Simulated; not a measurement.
A self-consistent single point of layered BN (P6_3/mmc, 4 atoms in the cell) with the unnamed code. Here N lies over N and B over the centres of the neighbouring layers' rings, unlike in ordinary hexagonal BN, where B lies over N.

Method of the run: HSE06, PAW files made with PBE (plane waves; the unnamed code).

```yaml
crystal:
  lattice:
    - [2.45861, 0.00000, 0.00000]
    - [-1.22931, 2.12922, 0.00000]
    - [0.00000, 0.00000, 7.24257]
  atoms:
    - { symbol: B, position: [0.66667, 0.33333, 0.75000] }
    - { symbol: B, position: [0.33333, 0.66667, 0.25000] }
    - { symbol: N, position: [0.00000, 0.00000, 0.75000] }
    - { symbol: N, position: [0.00000, 0.00000, 0.25000] }
```

Reference input (self-consistent single point, DFT, HSE06, plane waves, PAW files made with PBE): basis.ecutwfc = 30.9 Ry; kpoints.mp_grid.grid = 9 9 3; hamiltonian.xc = hse06; hamiltonian.pseudopotentials = {kind: paw} (an earlier, softer set of the program's PAW files); scf.occupations.method = fixed. This run's input differs from it in these lines:

Unnamed-code input:
```diff
@@ -11,3 +11,3 @@
 basis:
-  ecutwfc: 30.9 Ry
+  ecutwfc: 27.9 Ry
 kpoints:
```

Output (repeated stretches shortened):

```
   [... inner SCF lines left out ...]
SCF 1 stopped early in 5 iterations: F = -1084.697428 eV  dr2 = 7.30e-4
Functional: x = pbe(κ = 0.804, μ = 0.2195149727645171) + 0.25 (exact − pbe) at short range (hse, ω = 0.20786987370883472 Å⁻¹), c = pbe(β = 0.06672455060314922); HSE06 as pw.x's `hse` composes it (authors' and Libxc's form: `xc: wpbeh`)
Exchange kernel: α = 0.2500, screened, ω = 0.2079 Å⁻¹, Wigner–Seitz truncation, v(0) = 1046.2648 eV·Å³, q-mesh 9×9×3, nearest image of the exchange supercell L = 21.73 Å, pair-density grid 15×15×36, without the augmentation charges, whose exchange [...]
SCF 2 stopped early in 6 iterations: F = -1084.983058 eV  dr2 = 1.45e-6
hybrid outer 1: dexx = +6.139e-3 eV, tail = 1.21e-5 eV
Exchange kernel: α = 0.2500, screened, ω = 0.2079 Å⁻¹, Wigner–Seitz truncation, v(0) = 1046.2648 eV·Å³, q-mesh 9×9×3, nearest image of the exchange supercell L = 21.73 Å, pair-density grid 15×15×36, without the augmentation charges, whose exchange [...]
SCF 3 converged in 3 iterations: F = -1084.983134 eV  dr2 = 3.67e-9
hybrid outer 2: dexx = +1.922e-7 eV, tail = 1.17e-8 eV, Δε = 2.16e-3 eV (about 7.16e-5 eV left of the loop's levels)
the search or the solves at the SCF's close seem to have found levels that the self-consistency loop had missed (the run counts 1) …
hybrid SCF converged: 2 outer / 9 inner (+5 warm-up), last move |dexx| = 1.92e-7 eV, tail = 1.17e-8 eV
Stability not checked (fock_operator)
Free energy (F): -1084.983134 eV
Frozen-core exchange: fock
Internal energy: -1084.983134 eV  (E = F + TS)
E sigma→0 (E₀):  -1084.983134 eV
Fermi energy:    3.712960 eV
--- Forces (eV/Å), atoms counted from 1 ---
  atom   1  B      0.00000000    -0.00000000    -0.00000000
   [... zero for the other atoms too ...]
--- Stress (GPa, compression-positive) ---
       15.881487      -0.000000       0.000000
        0.000000      15.881487       0.000000
        0.000000       0.000000       1.772243
  P = ⅓ Tr σ = 11.1784 GPa (111.784 kbar)
  The stress holds the Pulay correction. Without it, at fixed plane waves, as pw.x and ABINIT print it: P = 10.0307 GPa
```

The run converged, with 14 iterations in all over 3 SCF loops. Against the reference run the free energy rises by 5.6 meV/atom, the pressure hardly changes (11.20 to 11.18 GPa) and the gap on the mesh moves little (5.197 to 5.198 eV).

The starting cell comes from a database of computed structures (which also holds hypothetical and non-ambient phases and stackings), without a prior relaxation at this level. Its lattice was rescaled by a random factor within 2.5 % of one. The unnamed code's pressure includes its estimate of the finite-basis (Pulay) stress. Without the estimate this run gives 10.03 GPa. The cutoff lies below the one recommended for these files.

Cost on one core of a shared machine: roughly 50 s.
